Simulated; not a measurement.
## MgO: carrier doping

The reference is MgO in the rock salt structure (space group Fm-3m, No. 225).

```xyz
2
Lattice="0.0000 2.1074 2.1074 2.1074 0.0000 2.1074 2.1074 2.1074 0.0000" Properties=species:S:1:pos:R:3 pbc="T T T"
O      0.0000     0.0000     0.0000
Mg     2.1074     2.1074     2.1074
```

Carriers are added at fixed cell with a uniform background; the Fermi–Dirac width is that of 300 K.

Calculations: PBEsol (PAW, no spin polarisation, no spin-orbit coupling), earlier PAW set.

Candidates:
(a) holes 2.0×10^22 cm⁻³
(b) electrons 2.0×10^22 cm⁻³
(c) electrons 7.0×10^21 cm⁻³
(d) holes 1.0×10^22 cm⁻³
(e) holes 7.0×10^21 cm⁻³

Before the change:

```
Property                        Value
----------------------------  -------
Gap between the host's bands  4.62 eV
```

Q: Order them by gap between the host's bands, lowest first.

A: (b) electrons 2.0×10^22 cm⁻³ (4.28 eV), (c) electrons 7.0×10^21 cm⁻³ (4.49 eV), (e) holes 7.0×10^21 cm⁻³ (4.86 eV), (d) holes 1.0×10^22 cm⁻³ (4.96 eV), (a) holes 2.0×10^22 cm⁻³ (5.31 eV)

Charged cell with a jellium background: band edges are those of the host's band count, energies are not comparable with the neutral cell, and many-body gap narrowing is missing. Magnetic order was not tried, though holes in the O 2p bands may spin-polarise and split the band edges. No phonon test of stability was made.
